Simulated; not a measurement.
The (20-21) face of hexagonal (lonsdaleite) Si can be cut between different planes. Symmetric, stoichiometric slabs relaxed in the 1x1 cell (50.7 Å²): top plane Si, 0.27 Å over the next in the ideal cut; top plane Si, 0.74 Å over the next in the ideal cut.

These are PBE (plane waves to 420 eV, PAW) values and carry that method's errors.

Q: Put the candidates in order of surface energy, lowest first, for PBE.

A: the cut with an outer spacing of 0.27 Å (1.47 J/m²), the cut with an outer spacing of 0.74 Å (1.67 J/m²; 2 Si–Si bonds formed)
